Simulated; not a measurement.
Cell and atoms of liquid or glassy (it is in mid-quench) Bi8Ge6O24: The frame is taken from the quench, at a set temperature of 1232 K (mean kinetic temperature of the ramp that ends there 1453 K), run with the CHGNet potential and a short-range wall. O atoms were pushed apart under 1.9 Å during the dynamics, to hinder bonds among them. The volume is set by the preparation, not predicted. It is a model cell: composition and starting density were chosen by hand, and all elements were melted together. The stretch lasted under a few ps.

```
Bi4Ge3O12
1.0
    8.41916     0.00000     0.00000
    0.00000     8.41916     0.00000
    0.00000     0.00000     8.41916
Bi Ge O
8 6 24
Cartesian
  0.76843   6.05488   6.26913
  4.69063   1.56154   2.34618
  1.56633   1.38658   5.35254
  1.56861   0.77263   1.02679
  7.11402   8.16080   3.76688
  5.97248   5.15880   7.53255
  1.58282   4.32509   3.15002
  6.39951   1.25238   7.25020
  5.20362   4.82528   2.36353
  7.06229   3.79529   4.95408
  3.88982   8.13490   7.23901
  1.21041   3.57947   8.05142
  3.64568   6.95135   4.36447
  7.83431   6.31865   1.02418
  7.71274   6.99556   7.72186
  6.58683   1.82034   3.23532
  4.57516   8.31027   3.57753
  0.49750   3.64174   5.01220
  5.95847   3.18823   6.23346
  2.00723   3.13170   1.12580
  6.17494   6.07959   1.48384
  1.86840   7.10637   4.68305
  7.80418   4.32527   8.40629
  3.86904   5.40921   3.67553
  2.31223   4.82696   7.39930
  5.14918   8.29282   0.01023
  0.73002   1.13295   3.46549
  0.93938   6.02934   2.16161
  4.30064   1.30902   6.31313
  4.62959   3.78482   1.23045
  6.62735   4.28744   3.31568
  7.03834   5.53313   5.53846
  7.87403   8.28963   1.50450
  4.43741   6.85880   6.16208
  3.31833   2.60623   3.71163
  8.11545   0.19867   5.66064
  0.64170   2.02746   7.74964
  2.03635   8.12989   7.24180
```

Method: PBE, scalar-relativistic without spin-orbit coupling (plane waves to 420 eV, PAW). Sampling: one k-point at (1/4, 1/4, 1/4); Fermi-Dirac width 0.1 eV; no spin polarisation.

Question: What static pressure (without the ions' kinetic part) does the frame have on this sampling and cutoff?

Answer: 2.52 GPa

Question: What forces act on the atoms?

Answer: 
| atom | Fx | Fy | Fz |
|---|---|---|---|
| Bi1 | 0.14 | 1.42 | 0.58 |
| Bi2 | -1.46 | 2.44 | -0.08 |
| Bi3 | 0.69 | 0.04 | -1.05 |
| Bi4 | -2.14 | 0.02 | 1.53 |
| Bi5 | 2.04 | 1.72 | -1.12 |
| Bi6 | -0.86 | 0.35 | -1.56 |
| Bi7 | 2.39 | -2.71 | -0.59 |
| Bi8 | 0.74 | -0.58 | -0.44 |
| Ge9 | 1.33 | 0.98 | 3.24 |
| Ge10 | 0.08 | 0.66 | -0.73 |
| Ge11 | -1.65 | 2.18 | -1.70 |
| Ge12 | 0.26 | 3.42 | 1.19 |
| Ge13 | -0.12 | 2.96 | 2.26 |
| Ge14 | 3.69 | 2.58 | 0.33 |
| O15 | -0.43 | -1.43 | 1.21 |
| O16 | -0.42 | -1.04 | 1.02 |
| O17 | -0.91 | -3.23 | 1.61 |
| O18 | -1.83 | -0.56 | 0.97 |
| O19 | 0.96 | 0.88 | -0.72 |
| O20 | -0.52 | -0.33 | 1.61 |
| O21 | -1.72 | 0.19 | 0.60 |
| O22 | 2.29 | 0.38 | -1.28 |
| O23 | 1.57 | 0.64 | 0.49 |
| O24 | 1.33 | -1.76 | -2.24 |
| O25 | -1.25 | -1.01 | -0.01 |
| O26 | -0.74 | -0.89 | 1.11 |
| O27 | 0.14 | -0.41 | -1.35 |
| O28 | -2.50 | 1.21 | -2.56 |
| O29 | 0.42 | -2.04 | 1.37 |
| O30 | -0.35 | -1.01 | -1.77 |
| O31 | -0.27 | 0.37 | -0.56 |
| O32 | -0.53 | -0.48 | 0.57 |
| O33 | 0.73 | -1.06 | -0.39 |
| O34 | -0.35 | -1.05 | -2.04 |
| O35 | 0.13 | -0.12 | -0.69 |
| O36 | -1.54 | 0.50 | 0.82 |
| O37 | -0.88 | -2.58 | -1.08 |
| O38 | 1.54 | -0.63 | 1.43 |
(forces in eV/Å)
